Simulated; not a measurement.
**PBE against PBEsol: LiNbO3, O → Te**

Start from LiNbO₃ (space group R3c, No. 161; a = 5.190 Å, c = 14.016 Å (hexagonal axes)).

(Cell as relaxed with PBE.)

Levels (PAW, earlier PAW set): PBE (420 eV, spin-orbit coupling left out); PBEsol (420 eV, no spin-orbit coupling).

Each level relaxes its own structure.

| base | PBE | PBEsol |
|---|---|---|
| volume per atom | 10.90 Å³ | 10.52 Å³ |
| lattice parameter a | 5.190 Å | 5.134 Å |

Perturbation: Te takes the place of O on all its sites, then cell and atoms are relaxed.

```
quantity                 PBE   PBEsol
-------------------  -------  -------
lattice parameter a  7.166 Å  7.045 Å
c/a ratio              2.582    2.572
```

PBE's lattice parameter a lies 0.1216 Å above PBEsol's (1.7 %); PBE's c/a ratio lies 0.010 above PBEsol's. Neither level is exact; PBEsol is the comparison here, not a measurement.

Stability against distortions was not tested. As relaxed here, LiNbTe3 is a hypothetical phase, not in the database extracts checked. The final runs are not spin-polarised.
